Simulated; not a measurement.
A working input for the (101) slab of CdTe (cut from a parent of space group no. 216; 16 atoms in the cell) (DFT, PBE, plane waves, PAW files):

Input:
```yaml
crystal:
  lattice:
    - [6.46576700, 0.00000000, 0.00000000]
    - [0.00000000, 9.14397500, 0.00000000]
    - [0.00000000, 0.00000000, 16.96240000]
  atoms:
    - { symbol: Cd, position: [0.00000000, 0.62500000, 0.43159000] }
    - { symbol: Cd, position: [0.50000000, 0.37500000, 0.29477000] }
    - { symbol: Cd, position: [0.00000000, 0.12500000, 0.43159000] }
    - { symbol: Cd, position: [0.50000000, 0.87500000, 0.29477000] }
    - { symbol: Cd, position: [0.00000000, 0.12500000, 0.70523000] }
    - { symbol: Cd, position: [0.50000000, 0.87500000, 0.56841000] }
    - { symbol: Cd, position: [0.00000000, 0.62500000, 0.70523000] }
    - { symbol: Cd, position: [0.50000000, 0.37500000, 0.56841000] }
    - { symbol: Te, position: [0.25000000, 0.37500000, 0.43159000] }
    - { symbol: Te, position: [0.75000000, 0.12500000, 0.29477000] }
    - { symbol: Te, position: [0.25000000, 0.87500000, 0.43159000] }
    - { symbol: Te, position: [0.75000000, 0.62500000, 0.29477000] }
    - { symbol: Te, position: [0.25000000, 0.87500000, 0.70523000] }
    - { symbol: Te, position: [0.75000000, 0.62500000, 0.56841000] }
    - { symbol: Te, position: [0.25000000, 0.37500000, 0.70523000] }
    - { symbol: Te, position: [0.75000000, 0.12500000, 0.56841000] }
basis:
  ecutwfc: 420.0 eV
kpoints:
  mp_grid:
    grid: [4, 3, 1]
hamiltonian:
  xc: pbe
  pseudopotentials:
    paw: { folder: ./paw }
    kind: paw
scf:
  occupations:
    method: methfessel_paxton
    width: 0.136 eV
output:
  forces: true
  eigenvalues: true
  stress: true
```

The run converged in 10 iterations: free energy E − TS (on the zero of these files) -121880.8332 eV; gap on the k-point mesh 0.88 eV; pressure averaged over the cell with its vacuum 0.62 GPa; largest force (vector length) 0.785 eV/Å. Each of these slips is then made, one at a time:

(1)
```diff
+total_charge: 1.0
```

(2)
too little vacuum: the third lattice vector is cut from 16.96 to 9.46 Å, with the slab itself unchanged

**Question.** How does each altered input end?

**Answer.** 
(1) An unintended net charge. The run converged in 12 iterations without an error; against the sound input the largest force goes from 0.785 to 0.673 eV/Å and no clean gap remains on the mesh (levels overlap or are partly filled), against 0.88 eV before.

(2) Too little vacuum between periodic images. The run converged in 9 iterations without an error; against the sound input the free energy drops by 104 meV/atom, the largest force goes from 0.785 to 0.467 eV/Å and the gap on the mesh goes from 0.883 to 0.651 eV.

The starting cell comes from a database of computed structures (which also holds hypothetical and non-ambient phases and stackings), without a prior relaxation at this level. The slab is cut from that crystal, and its faces are unrelaxed. Its lattice was rescaled in the plane by a random factor within 2.5 % of one. Spin-orbit coupling is off. Spin polarisation is off, though cut faces can carry moments; a gap of a slab can lie between surface states.

Left out of this page: 2 runs of the series outside the window shown, repeating another row's setting, or not comparable; 1 run of the series stopped by limits of time or memory; 1 run of the series on a method kept out of this collection.
